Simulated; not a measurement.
Start from CdS in the zinc blende structure (space group F-43m, No. 216; a = 5.9267 Å). Axes: x, y, z lie along the cube axes.

The change: biaxial strain −2.00 %, plane normal [001], relaxed out of plane (Cartesian); in-plane vectors clamped, the third vector and the atoms free.

Level of theory: PBE (PAW, no spin-orbit coupling).

Give the band edges at the high-symmetry points of the new zone, measured from its valence-band maximum.


```
point  valence edge (eV)  conduction edge (eV)
-----  -----------------  --------------------
Γ                   0.00                  1.02
X                  -1.82                  3.51
P                  -2.14                  5.10
N                  -0.65                  2.89
M                  -1.68                  3.68
S                  -1.30                  4.43
S₀                 -1.30                  4.43
R                  -2.09                  5.21
G                  -2.09                  5.21
```

The gap is 1.02 eV, direct at Γ.

Stability against distortions was not tested. Labels are those of the standard path for the cell's own space group.
